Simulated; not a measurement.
Surface: wurtzite AlN(10-10), 3x2 cell, 3 double layers, lowest double layer fixed; cell 9.3 x 10.0 Å; about 6 Å thick over its heavy atoms, 24 atoms held. Calculation: PBE-D3(BJ) (plane waves to 420 eV, PAW). Sampling: 1x1x1 k points. The slab states were run without spin polarisation. A thicker slab, a larger cell or a denser mesh can move such energies by a tenth of an eV or more. Energies are static: no zero-point or thermal part. Relaxed states are local minima reached from one prepared geometry each.

Two relaxed structures of one slab, which carries what is left from the product of an earlier step (SiH4 dissociates at its Si-H bond, H on Al and Si on N (to an N site 1.8 Å from the first)). First:

```
atom    x (Å)  y (Å)  z (Å)
------  -----  -----  -----
Al(2)   1.571  2.450  6.448
N(3)    1.591  4.363  6.374
Al(14)  1.512  7.422  6.366
N(24)   3.114  1.851  7.203
Al(25)  3.112  0.077  7.103
Al(26)  4.658  2.450  6.447
N(27)   4.639  4.363  6.371
N(36)   3.114  6.877  7.259
Al(37)  3.116  4.906  7.337
Al(38)  4.717  7.421  6.366
Si(a0)  3.121  7.476  8.883
H(a1)   3.128  4.714  8.939
H(a2)   1.894  7.227  9.680
H(a3)   4.379  7.270  9.645
H(a4)   3.091  9.052  8.747
```

Second:

```
atom    x (Å)   y (Å)  z (Å)
------  -----  ------  -----
Al(2)   1.526   2.461  6.411
N(3)    1.595   4.358  6.375
Al(14)  1.538   7.424  6.399
N(24)   3.113   1.808  7.253
Al(25)  3.103  -0.085  7.215
Al(26)  4.700   2.457  6.410
N(27)   4.630   4.353  6.369
N(36)   3.125   6.913  7.302
Al(37)  3.116   4.989  7.339
Al(38)  4.702   7.437  6.405
Si(a0)  3.224   7.597  9.053
H(a1)   3.113   2.180  8.212
H(a2)   3.133   4.424  8.846
H(a3)   4.635   8.250  8.922
H(a4)   2.667   9.159  8.733
```

Q: Which bonds form, break or change markedly between them, and what is the energy change?

A: 
| pair | first (Å) | second (Å) | change |
|---|---|---|---|
| N(24)-H(a1) | 3.35 | 1.03 | forms |
| Al(37)-H(a1) | 1.61 | 2.94 | breaks |
| Al(37)-H(a2) | 3.52 | 1.61 | forms |
| Si(a0)-H(a2) | 1.48 | 3.18 | breaks |
| Al(25)-H(a4) | 1.92 | 1.73 | shortens to a bond; H(a4) bridges Si and Al |
Energy change 0.00 eV. On a denser k mesh the barrier rises by 0.12 eV.
